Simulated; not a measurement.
A computed series for Ti3AlN: alloy series

The reference is Ti₃AlN in the anti-perovskite structure (space group Pm-3m, No. 221; a = 4.086 Å; a cell from a computed database, its experimental status unchecked).

The other end (x = 1) is Ti3InN in the anti-perovskite structure (space group Pm-3m, No. 221; a model cell, its experimental status unchecked): 14.29 Å³/atom, gap zero; this end may not be an ambient phase.

In replaces a fraction x of Al; each row is one arrangement (x, atoms in the cell, starting space group or random), fully relaxed.

Computed with plane-wave PAW DFT at the PBEsol level (unnamed code 420 eV), spin-orbit coupling left out.

Notes on the quantities. mixing energy: to 0.01 eV only: unlike meshes or grids; against an end that may be hypothetical; deviation of the volume from the linear: Vegard-type) interpolation.

```json
[
 {"case": "base", "shortest interatomic distance": "2.043 Å", "density": "4.49 g/cm³", "mixing energy": "–", "deviation of the volume from the linear": "–"},
 {"case": "x(In) = 0.5, 10 atoms, Fm-3m", "shortest interatomic distance": "2.060 Å", "density": "5.43 g/cm³", "mixing energy": "+0.01 eV/atom", "deviation of the volume from the linear": "+0.1 %"},
 {"case": "x(In) = 0.5, 10 atoms, P4/mmm (arrangement A)", "shortest interatomic distance": "2.021 Å", "density": "5.44 g/cm³", "mixing energy": "-0.01 eV/atom", "deviation of the volume from the linear": "-0.1 %"},
 {"case": "x(In) = 0.5, 10 atoms, P4/mmm (arrangement B)", "shortest interatomic distance": "2.035 Å", "density": "5.43 g/cm³", "mixing energy": "0.00 eV/atom", "deviation of the volume from the linear": "0.0 %"}
]
```

Each cell is one ordered arrangement of few atoms, which overstates ordering effects compared with a random alloy. Whether these cells are dynamically stable was not tested. The final runs are not spin-polarised.
